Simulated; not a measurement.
Start of a relaxation of Co-slab on CaF2(111)-slab (a run towards one local minimum of the spacing) (layers strained to one cell; started ferromagnetic):

```yaml
crystal:
  lattice:
    - [6.51832, 0.00000, 0.00000]
    - [-3.25916, 5.64503, 0.00000]
    - [0.00000, 0.00000, 34.06600]
  atoms:
    - { symbol: F, position: [0.00000, 0.00000, 0.26419] }
    - { symbol: F, position: [0.33333, 0.66667, 0.26419] }
    - { symbol: F, position: [0.66667, 0.33333, 0.26419] }
    - { symbol: Ca, position: [0.33333, 0.33333, 0.28733] }
    - { symbol: Ca, position: [0.66667, 0.00000, 0.28733] }
    - { symbol: Ca, position: [0.00000, 0.66667, 0.28733] }
    - { symbol: F, position: [0.33333, 0.00000, 0.31046] }
    - { symbol: F, position: [0.66667, 0.66667, 0.31046] }
    - { symbol: F, position: [0.00000, 0.33333, 0.31046] }
    - { symbol: F, position: [0.33333, 0.33333, 0.35673] }
    - { symbol: F, position: [0.66667, 0.00000, 0.35673] }
    - { symbol: F, position: [0.00000, 0.66667, 0.35673] }
    - { symbol: Ca, position: [0.33333, 0.00000, 0.37986] }
    - { symbol: Ca, position: [0.66667, 0.66667, 0.37986] }
    - { symbol: Ca, position: [0.00000, 0.33333, 0.37986] }
    - { symbol: F, position: [0.00000, 0.00000, 0.40300] }
    - { symbol: F, position: [0.33333, 0.66667, 0.40300] }
    - { symbol: F, position: [0.66667, 0.33333, 0.40300] }
    - { symbol: F, position: [0.33333, 0.00000, 0.44926] }
    - { symbol: F, position: [0.66667, 0.66667, 0.44926] }
    - { symbol: F, position: [0.00000, 0.33333, 0.44926] }
    - { symbol: Ca, position: [0.00000, 0.00000, 0.47240] }
    - { symbol: Ca, position: [0.33333, 0.66667, 0.47240] }
    - { symbol: Ca, position: [0.66667, 0.33333, 0.47240] }
    - { symbol: F, position: [0.33333, 0.33333, 0.49553] }
    - { symbol: F, position: [0.66667, 0.00000, 0.49553] }
    - { symbol: F, position: [0.00000, 0.66667, 0.49553] }
    - { symbol: Co, position: [0.80952, 0.76190, 0.56011], spin: 1.7 }
    - { symbol: Co, position: [0.95238, 0.19048, 0.56011], spin: 1.7 }
    - { symbol: Co, position: [0.09524, 0.61905, 0.56011], spin: 1.7 }
    - { symbol: Co, position: [0.23809, 0.04762, 0.56011], spin: 1.7 }
    - { symbol: Co, position: [0.38095, 0.47619, 0.56011], spin: 1.7 }
    - { symbol: Co, position: [0.52381, 0.90476, 0.56011], spin: 1.7 }
    - { symbol: Co, position: [0.66667, 0.33333, 0.56011], spin: 1.7 }
    - { symbol: Co, position: [0.76191, 0.95238, 0.61868], spin: 1.7 }
    - { symbol: Co, position: [0.90476, 0.38095, 0.61868], spin: 1.7 }
    - { symbol: Co, position: [0.04762, 0.80952, 0.61868], spin: 1.7 }
    - { symbol: Co, position: [0.19048, 0.23809, 0.61868], spin: 1.7 }
    - { symbol: Co, position: [0.33333, 0.66667, 0.61868], spin: 1.7 }
    - { symbol: Co, position: [0.47619, 0.09524, 0.61868], spin: 1.7 }
    - { symbol: Co, position: [0.61905, 0.52381, 0.61868], spin: 1.7 }
    - { symbol: Co, position: [0.80952, 0.76190, 0.67724], spin: 1.7 }
    - { symbol: Co, position: [0.95238, 0.19048, 0.67724], spin: 1.7 }
    - { symbol: Co, position: [0.09524, 0.61905, 0.67724], spin: 1.7 }
    - { symbol: Co, position: [0.23809, 0.04762, 0.67724], spin: 1.7 }
    - { symbol: Co, position: [0.38095, 0.47619, 0.67724], spin: 1.7 }
    - { symbol: Co, position: [0.52381, 0.90476, 0.67724], spin: 1.7 }
    - { symbol: Co, position: [0.66667, 0.33333, 0.67724], spin: 1.7 }
    - { symbol: Co, position: [0.76191, 0.95238, 0.73580], spin: 1.7 }
    - { symbol: Co, position: [0.90476, 0.38095, 0.73580], spin: 1.7 }
    - { symbol: Co, position: [0.04762, 0.80952, 0.73580], spin: 1.7 }
    - { symbol: Co, position: [0.19048, 0.23809, 0.73580], spin: 1.7 }
    - { symbol: Co, position: [0.33333, 0.66667, 0.73580], spin: 1.7 }
    - { symbol: Co, position: [0.47619, 0.09524, 0.73580], spin: 1.7 }
    - { symbol: Co, position: [0.61905, 0.52381, 0.73580], spin: 1.7 }
```

These are PBE+D3(BJ) (plane waves to 420 eV, PAW) values and carry that method's errors. Spin–orbit coupling is left out. Its k-point mesh 6×6×1, Fermi–Dirac width 0.05 eV. A dipole correction is on.

Held fixed: the whole cell; x and y of atoms 42, 43, 44, 45, 46, 47, 48, 49, 50, 51, 52, 53, 54, 55 are held; free forces relaxed under 0.02 eV/Å.

Q: What does it relax into, and how much energy is released?

A: The energy falls by 0.666 eV, and the end has space group P3, which the start had and the run cannot lower; the largest move of an atom within the cell is 0.411 Å (F1).

```yaml
crystal:
  lattice:
    - [6.51832, 0.00000, 0.00000]
    - [-3.25916, 5.64503, 0.00000]
    - [0.00000, 0.00000, 34.06600]
  atoms:
    - { symbol: F, position: [0.00000, 0.00000, 0.25212] }
    - { symbol: F, position: [0.33333, 0.66667, 0.25214] }
    - { symbol: F, position: [0.66667, 0.33333, 0.25212] }
    - { symbol: Ca, position: [0.33335, 0.33339, 0.27768] }
    - { symbol: Ca, position: [0.66661, 0.99997, 0.27768] }
    - { symbol: Ca, position: [0.00003, 0.66665, 0.27768] }
    - { symbol: F, position: [0.33325, 0.00013, 0.30237] }
    - { symbol: F, position: [0.66688, 0.66675, 0.30237] }
    - { symbol: F, position: [0.99987, 0.33312, 0.30237] }
    - { symbol: F, position: [0.33355, 0.33382, 0.34849] }
    - { symbol: F, position: [0.66618, 0.99972, 0.34849] }
    - { symbol: F, position: [0.00028, 0.66645, 0.34849] }
    - { symbol: Ca, position: [0.33313, 0.00037, 0.37312] }
    - { symbol: Ca, position: [0.66724, 0.66687, 0.37312] }
    - { symbol: Ca, position: [0.99963, 0.33276, 0.37312] }
    - { symbol: F, position: [0.00000, 0.00000, 0.39755] }
    - { symbol: F, position: [0.33333, 0.66667, 0.39779] }
    - { symbol: F, position: [0.66667, 0.33333, 0.39767] }
    - { symbol: F, position: [0.33228, 0.00177, 0.44378] }
    - { symbol: F, position: [0.66949, 0.66772, 0.44378] }
    - { symbol: F, position: [0.99823, 0.33051, 0.44378] }
    - { symbol: Ca, position: [0.00000, 0.00000, 0.46880] }
    - { symbol: Ca, position: [0.33333, 0.66667, 0.46790] }
    - { symbol: Ca, position: [0.66667, 0.33333, 0.46850] }
    - { symbol: F, position: [0.33530, 0.33837, 0.49265] }
    - { symbol: F, position: [0.66163, 0.99694, 0.49265] }
    - { symbol: F, position: [0.00306, 0.66470, 0.49265] }
    - { symbol: Co, position: [0.80957, 0.76225, 0.56812], spin: 1.7 }
    - { symbol: Co, position: [0.95268, 0.19043, 0.56812], spin: 1.7 }
    - { symbol: Co, position: [0.09170, 0.61851, 0.56583], spin: 1.7 }
    - { symbol: Co, position: [0.23775, 0.04732, 0.56812], spin: 1.7 }
    - { symbol: Co, position: [0.38149, 0.47319, 0.56583], spin: 1.7 }
    - { symbol: Co, position: [0.52681, 0.90830, 0.56583], spin: 1.7 }
    - { symbol: Co, position: [0.66667, 0.33333, 0.56924], spin: 1.7 }
    - { symbol: Co, position: [0.76102, 0.95218, 0.62444], spin: 1.7 }
    - { symbol: Co, position: [0.90712, 0.38325, 0.62477], spin: 1.7 }
    - { symbol: Co, position: [0.04782, 0.80884, 0.62444], spin: 1.7 }
    - { symbol: Co, position: [0.19116, 0.23898, 0.62444], spin: 1.7 }
    - { symbol: Co, position: [0.33333, 0.66667, 0.62298], spin: 1.7 }
    - { symbol: Co, position: [0.47613, 0.09288, 0.62477], spin: 1.7 }
    - { symbol: Co, position: [0.61675, 0.52387, 0.62477], spin: 1.7 }
    - { symbol: Co, position: [0.80952, 0.76190, 0.68484], spin: 1.7 }
    - { symbol: Co, position: [0.95238, 0.19048, 0.68484], spin: 1.7 }
    - { symbol: Co, position: [0.09524, 0.61905, 0.68483], spin: 1.7 }
    - { symbol: Co, position: [0.23810, 0.04762, 0.68484], spin: 1.7 }
    - { symbol: Co, position: [0.38095, 0.47619, 0.68483], spin: 1.7 }
    - { symbol: Co, position: [0.52381, 0.90476, 0.68483], spin: 1.7 }
    - { symbol: Co, position: [0.66667, 0.33333, 0.68486], spin: 1.7 }
    - { symbol: Co, position: [0.76190, 0.95238, 0.74208], spin: 1.7 }
    - { symbol: Co, position: [0.90476, 0.38095, 0.74210], spin: 1.7 }
    - { symbol: Co, position: [0.04762, 0.80952, 0.74208], spin: 1.7 }
    - { symbol: Co, position: [0.19048, 0.23810, 0.74208], spin: 1.7 }
    - { symbol: Co, position: [0.33333, 0.66667, 0.74210], spin: 1.7 }
    - { symbol: Co, position: [0.47619, 0.09524, 0.74210], spin: 1.7 }
    - { symbol: Co, position: [0.61905, 0.52381, 0.74210], spin: 1.7 }
```
